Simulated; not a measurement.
# Convergence series on SrTe (Fm-3m, 2 atoms in the cell)

```yaml
crystal:
  lattice:
    - [0.00000, 3.35583, 3.35583]
    - [3.35583, 0.00000, 3.35583]
    - [3.35583, 3.35583, 0.00000]
  atoms:
    - { symbol: Sr, position: [0.00000, 0.00000, 0.00000] }
    - { symbol: Te, position: [0.50000, 0.50000, 0.50000] }
```

Level of theory: PBE0, default PAW files made with PBE (plane waves).

The starting cell comes from a database of computed structures (which also holds hypothetical and non-ambient phases and stackings), without a prior relaxation at this level. Spin-orbit coupling is off. The program's pressure includes its estimate of the finite-basis (Pulay) stress.

Held fixed: basis.ecutwfc = 420 eV; hamiltonian.xc = pbe0; hamiltonian.pseudopotentials = {kind: paw} (the program's default PAW files); scf.occupations.method = gaussian; scf.occupations.width = 0.02 eV.

ΔF is the free energy per atom less that of the last row (7 7 7).

The series runs over kpoints.mp_grid.grid = 4 4 4; 5 5 5; 6 6 6; 7 7 7.

Task: From which setting on does the gap on the mesh stay within 0.05 eV of the last one?

Result: Only the last setting itself: the one before it still differs by 0.056 eV. This comes from which k-points the meshes hold, not from a poorly converged density: SrTe's conduction-band minimum lies at X, which the even meshes contain and the odd ones miss. The odd meshes, the last one included, therefore give too wide a gap, while the two even ones agree well within the tolerance.

```tsv
kpoints.mp_grid.grid	ΔF (meV/atom)	pressure (GPa)	gap on the mesh (eV)	k-points
4 4 4	5.1	-0.21	3.159	8
5 5 5	0.98	-0.25	3.262	10
6 6 6	0.17	-0.27	3.146	16
7 7 7	0.00	-0.27	3.202	20
```

The gap is read on the k-point mesh of the run and can differ from the gap over the whole zone at this level.

Left out of this page: 1 run of the series stopped by limits of time or memory.

Keys are those of the program.
